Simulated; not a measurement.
Checking a run of the program on a (111) slab of AlNi3 (cut from a parent of space group no. 221; 16 atoms in the cell). The aim is a self-consistent single point with DFT, PBE, plane waves, PAW files.

Cell that was meant: a = 4.9410 Å, b = 4.9410 Å, c = 16.1021 Å, α = 90.00°, β = 90.00°, γ = 60.00°.

Part of the input:

Input:
```yaml
    - { symbol: Al, position: [0.500000, 0.500000, 0.436837] }
    - { symbol: Al, position: [0.166667, 0.166667, 0.563156] }
    - { symbol: Al, position: [0.833333, 0.833333, 0.689481] }
    - { symbol: Ni, position: [0.333333, 0.333333, 0.310519] }
    - { symbol: Ni, position: [0.833333, 0.333333, 0.310519] }
    - { symbol: Ni, position: [0.333333, 0.833333, 0.310519] }
    - { symbol: Ni, position: [0.000000, 0.000000, 0.436837] }
    - { symbol: Ni, position: [0.500000, 0.000000, 0.436837] }
    - { symbol: Ni, position: [0.000000, 0.500000, 0.436837] }
    - { symbol: Ni, position: [0.666667, 0.666667, 0.563156] }
    - { symbol: Ni, position: [0.166667, 0.666667, 0.563156] }
    - { symbol: Ni, position: [0.666667, 0.166667, 0.563156] }
    - { symbol: Ni, position: [0.333333, 0.333333, 0.689481] }
    - { symbol: Ni, position: [0.833333, 0.333333, 0.689481] }
    - { symbol: Ni, position: [0.333333, 0.833333, 0.689481] }
kpoints:
  mp_grid: { grid: [6, 6, 1] }
hamiltonian:
```

The program printed (abridged):

```
   [... lines left out ...]
Bands: 142, of which v1, the nominal top of the filled ones, is band 114 counted from 1 (113 counted from 0)
Symmetry: 6 space group operations
k-points: 7 of 36 (time reversal used)
Initial density: superposition of atomic densities (neutral atoms: chi_scale 0, normalization atom)
Initial wavefunctions: pseudopotential atomic-orbital guess
Eigensolver: davidson
Functional: x = pbe(κ = 0.804, μ = 0.2195149727645171), c = pbe(β = 0.06672455060314922)
SCF iter   1: F=—  HF=-72236.854054 eV  |F-HF|=—  |Δ(HF+E_count)|=         —  Δρ=4.55e-2 (↑4.55e-2 ↓4.55e-2)  dr2=5.81e1  dr2_m=0.00e0  M=0.000 μB ∫|m|=0.000 μB  β_m=0.30  ethr=3.10e-3  p=-0.000 e·Å  D=-4.99e-10 V/Å  ΔV_dip=0.00 eV  [...]
all-band conjugate gradients solve this SCF's bands
efield: sawtooth ramp at fractional position 0.9500 (placed from the atoms, in the widest stretch of the axis that holds none …
   [... lines left out ...]
WARN: efield: at this solve's end the planar-averaged density reaches 4.70e-4 e/Å³ inside the ramp window [0.8879, 0.1121] (bound 1e-5 e/Å³) …
SCF 1 converged in 23 iterations: F = -72228.663399 eV  dr2 = 1.58e-8
Magnetization: 1.7656 μB (114.8828 up, 113.1172 down)
Absolute magnetization: 2.1833 μB (∫|ρ↑−ρ↓|, with the PAW one-centre terms)
Spin contamination: 0.0268 ħ² per cell (⟨S²⟩ above its minimum at these occupations)
Per-site moments (μB) at R_I (Å): [(-0.010359401116954449, 1.0190795295179564), (-0.009460678406580329, 1.0190795295179564), (-0.009460192569669335, 1.0190795295179567), (-0.010358788188189036, 1.0190795295179564), (0.1532776311913782, [...]
Free energy (F): -72228.663399 eV
Internal energy: -72228.088476 eV  (E = F + TS)
E sigma→0 (E₀):  -72228.375938 eV
Entropy (-TS):   -0.574923 eV (-35.933 meV/atom)
Fermi energy:    6.107180 eV
   [... lines left out ...]
Levels:          The Fermi level and band energies are counted from a zero that moves with the ramp; work functions are not
   [... lines left out ...]
  atom  11  Ni     0.04366528     0.02521016     0.07883851
  atom  12  Ni    -0.04366528     0.02521016     0.07883851
  atom  13  Ni    -0.00000000    -0.05042032     0.07883851
  atom  14  Ni     0.02504881     0.01446194     0.01872500
  atom  15  Ni    -0.02504881     0.01446194     0.01872500
  atom  16  Ni     0.00000000    -0.02892387     0.01872500
```

Question: Is this run sound? If not, what is wrong?

Answer: The results can be used. The input holds a spin-polarised run without starting moments, which can do harm: if both spin channels start alike, symmetry can keep them alike, and the run can end in a non-magnetic state; some programs refuse such an input or seed a moment themselves. Here it did none. The run converged in 23 iterations, and against the sound input the free energy hardly moves (within 1 meV/atom), the largest force stays at 0.530 eV/Å and the size of the net moment stays at 0.11 μB/atom.

The sound input it was made from differs as follows (other fixes are possible):
```diff
-    - { symbol: Ni, position: [0.333333, 0.333333, 0.310519] }
-    - { symbol: Ni, position: [0.833333, 0.333333, 0.310519] }
-    - { symbol: Ni, position: [0.333333, 0.833333, 0.310519] }
-    - { symbol: Ni, position: [0.000000, 0.000000, 0.436837] }
-    - { symbol: Ni, position: [0.500000, 0.000000, 0.436837] }
-    - { symbol: Ni, position: [0.000000, 0.500000, 0.436837] }
-    - { symbol: Ni, position: [0.666667, 0.666667, 0.563156] }
-    - { symbol: Ni, position: [0.166667, 0.666667, 0.563156] }
-    - { symbol: Ni, position: [0.666667, 0.166667, 0.563156] }
-    - { symbol: Ni, position: [0.333333, 0.333333, 0.689481] }
-    - { symbol: Ni, position: [0.833333, 0.333333, 0.689481] }
-    - { symbol: Ni, position: [0.333333, 0.833333, 0.689481] }
+    - { symbol: Ni, position: [0.333333, 0.333333, 0.310519], spin: 2.0 }
+    - { symbol: Ni, position: [0.833333, 0.333333, 0.310519], spin: 2.0 }
+    - { symbol: Ni, position: [0.333333, 0.833333, 0.310519], spin: 2.0 }
+    - { symbol: Ni, position: [0.000000, 0.000000, 0.436837], spin: 2.0 }
+    - { symbol: Ni, position: [0.500000, 0.000000, 0.436837], spin: 2.0 }
+    - { symbol: Ni, position: [0.000000, 0.500000, 0.436837], spin: 2.0 }
+    - { symbol: Ni, position: [0.666667, 0.666667, 0.563156], spin: 2.0 }
+    - { symbol: Ni, position: [0.166667, 0.666667, 0.563156], spin: 2.0 }
+    - { symbol: Ni, position: [0.666667, 0.166667, 0.563156], spin: 2.0 }
+    - { symbol: Ni, position: [0.333333, 0.333333, 0.689481], spin: 2.0 }
+    - { symbol: Ni, position: [0.833333, 0.333333, 0.689481], spin: 2.0 }
+    - { symbol: Ni, position: [0.333333, 0.833333, 0.689481], spin: 2.0 }
```

With that input, the run converged in 18 iterations: free energy E − TS (on the zero of these files) -72228.6634 eV; Fermi level (on the code's own zero) 6.11 eV; largest force (vector length) 0.530 eV/Å; size of the cell's spin moment 1.77 μB (DFT, PBE, plane waves, PAW files).

On the sound input: the starting cell comes from a database of computed structures (which also holds hypothetical and non-ambient phases and stackings), without a prior relaxation at this level. The slab is cut from that crystal, and its faces are unrelaxed. Its lattice was rescaled in the plane by a random factor within 2.5 % of one. The moments shrank to a small part of their start, a low-spin state that need not be the lowest. The program warned that a starting moment was not kept.

These are the values that this program gave, and no reference: magnetic slabs can end in a higher state.
